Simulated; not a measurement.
A run: GeSe with a change (uniaxial stress, 5 GPa compression along z); Kohn–Sham DFT with the PBE-D3(BJ) functional, run with PAW and 420 eV plane waves, spin-orbit coupling left out.

Input:

Input:
```yaml
crystal:
  lattice:
    - [10.9614297265, 0, 0]
    - [0, 3.8756684619, 0]
    - [0, 0, 4.4321111781]
  atoms:
    - { symbol: Ge, position: [0.1232357534, 0.25, 0.1138879617] }
    - { symbol: Ge, position: [0.3767642466, 0.75, 0.6138879617] }
    - { symbol: Ge, position: [0.8767642466, 0.75, 0.8861120383] }
    - { symbol: Ge, position: [0.6232357534, 0.25, 0.3861120383] }
    - { symbol: Se, position: [0.8545075668, 0.25, 0.4984988135] }
    - { symbol: Se, position: [0.6454924332, 0.75, 0.9984988135] }
    - { symbol: Se, position: [0.1454924332, 0.75, 0.5015011865] }
    - { symbol: Se, position: [0.3545075668, 0.25, 0.0015011865] }
basis: { ecutwfc: 420, ecutrho_ratio: 4, xc_grid: 2, fft_grid_basis: typed }
kpoints: { mp_grid: { grid: [3, 9, 8] } }
hamiltonian:
  xc: pbe
  dispersion: d3bj
  pseudopotentials: { kind: paw }
scf: { occupations: { method: fermi_dirac, width: 0.05 } }
relax: { f_tol: 0.005, max_steps: 50, cell: { stress_tol: 0.01, sigma_target: [0, 0, 5, 0, 0, 0] } }
output: { forces: true, stress: true }
checkpoint: { write: state.ck, write_every: 1000 }
```

Output (explanatory and most iteration lines left out):

```
Relaxation: its limit of steps is 50 (relax.max_steps)
Pseudopotential: Ge, paw, valence charge 14
Pseudopotential: Se, paw, valence charge 16
Crystal: 8 atoms, lattice volume = 188.289 Å³
Basis set: ecut = 420 eV, 3699 PW (Γ), exchange–correlation on 150×54×60 points (8 copies of the dense FFT grid, shifted against one another)
Bands: 72, of which v1, the nominal top of the filled ones, is band 60 counted from 1 (59 counted from 0)
Symmetry: 8 space group operations
Space group: Pnma (ITA 62), of the structure as read, at distance tolerance 5.7e-5 Å
k-points: 50 of 216
Functional: x = pbe(κ = 0.804, μ = 0.2195149727645171), c = pbe(β = 0.06672455060314922)
SCF iter   1: F=—  HF=-39060.905491 eV  |F-HF|=—  |Δ(HF+E_count)|=         —  Δρ=1.39e-3  dr2=4.74e-3  ethr=1.77e-3  ⟨swp⟩=6.2  Hψ=12661  notcnv=0  defer=10
SCF iter   2: F=—  HF=-39060.903324 eV  |F-HF|=—  |Δ(HF+E_count)|=   2.17e-3  Δρ=7.58e-4  dr2=1.24e-3  ethr=3.95e-6  ⟨swp⟩=2.1  Hψ=6963  notcnv=0  defer=54
SCF 1 converged in 7 iterations: F = -39060.903595 eV  dr2 = 2.06e-8
relax step   1: F+E_penalty+E_count = -39060.90359520 eV  Δ(F+E_penalty+E_count) = +0.000e0 eV  max|allowed force component| = 1.525e-3 eV/Å  Δτ_max = 0.0000 Å  P = +0.007 GPa  Ω = 188.289 Å³  (7 SCF iters, dr2 threshold 1.00e-7 eV, accepted)
[... steps on the carried basis left out ...]
relax step  18: F+E_penalty+E_count = -39060.55314480 eV  Δ(F+E_penalty+E_count) = -1.797e-5 eV  max|allowed force component| = 1.837e-3 eV/Å  Δτ_max = 0.0000 Å  P = +1.669 GPa  Ω = 184.964 Å³  stress off target by 5.94e-3 GPa  SCF on the basis re-selected at this cell (its energy is not comparable with the rows above)  (9 SCF iters)
SCF converged after 9 iterations
Free energy (F): -39060.553145 eV
Internal energy: -39060.552964 eV  (E = F + TS)
E sigma→0 (E₀):  -39060.553054 eV
Entropy (-TS):   -0.000181 eV (-0.023 meV/atom)
Fermi energy:    8.836649 eV
  E_disp       = -2.801073  (pairwise vdW)
--- Forces (eV/Å), atoms counted from 1 ---
  atom   1  Ge     0.00183666    -0.00000000    -0.00125668
  atom   2  Ge    -0.00183666    -0.00000000    -0.00125668
  atom   3  Ge    -0.00183666     0.00000000     0.00125668
  atom   4  Ge     0.00183666     0.00000000     0.00125668
  atom   5  Se     0.00005951    -0.00000000    -0.00094018
  atom   6  Se    -0.00005951    -0.00000000    -0.00094018
  atom   7  Se    -0.00005951     0.00000000     0.00094018
  atom   8  Se     0.00005951     0.00000000     0.00094018
--- Stress (GPa, compression-positive) ---
        0.002700       0.000000       0.000000
        0.000000      -0.000366      -0.000000
        0.000000      -0.000000       5.005943
  P = ⅓ Tr σ = 1.6694 GPa (16.694 kbar)
--- Relaxed structure (16 steps of the walk, 13 accepted, 2 SCFs on fresh bases) ---
  cell:  # Å, volume = 184.9639 Å³
    - [11.247143313604758, 0.0, 0.0]
    - [0.0, 4.228399684785893, 0.0]
    - [0.0, 0.0, 3.889275963760753]
  atoms:
    - { symbol: Ge, position: [0.13637828997257567, 0.24999999999999994, 0.07947789818612659] }
    - { symbol: Ge, position: [0.3636217100274242, 0.7499999999999999, 0.5794778981861265] }
    - { symbol: Ge, position: [0.8636217100274239, 0.7499999999999999, 0.9205221018138731] }
    - { symbol: Ge, position: [0.6363782899725757, 0.24999999999999994, 0.4205221018138733] }
    - { symbol: Se, position: [0.8625256795733525, 0.24999999999999994, 0.4886000227630269] }
    - { symbol: Se, position: [0.6374743204266472, 0.7499999999999999, 0.9886000227630268] }
    - { symbol: Se, position: [0.13747432042664717, 0.7499999999999999, 0.5113999772369731] }
    - { symbol: Se, position: [0.36252567957335285, 0.24999999999999994, 0.01139997723697323] }
```

Load acts through the strain it causes; cell and atoms are relaxed under it. sigma_target is in GPa, compression positive, in the order xx, yy, zz, yz, xz, xy. The run kept the Pnma symmetry in its starting orientation, so the two in-plane axes could not switch roles. The result is not the stable state under this load: the unloaded crystal, turned by 90° about x, already has a shorter z edge (3.876 Å) and a lower energy (-39060.904 eV), so a real crystal could gain by switching its axes. The cell was made from GeSe in the GeS type structure (space group Pnma, No. 62; layered, stacked along the Cartesian x axis) by this change: uniaxial stress, 5 GPa compression along z. The program warned that a D3 coordination switch lies within reach, so dispersion energies are less smooth here.
